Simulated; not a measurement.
Consider ZrN in the rock salt structure (space group Fm-3m, No. 225; a = 4.552 Å).

Levels (PAW): PBEsol (420 eV, no SOC); r2SCAN (500 eV, no SOC).

The geometry is relaxed with PBEsol.

```
Quantity          Result
---------------  -------
PBEsol pressure  0.0 GPa
```

With r2SCAN at the same geometry, the pressure goes from zero to 6.1 GPa.

Single points use the geometry relaxed with PBEsol. Their cutoffs differ, which shifts pressures a little. No phonon test of stability was made. All final runs are without spin polarisation. An odd electron count without spin: ZrN.
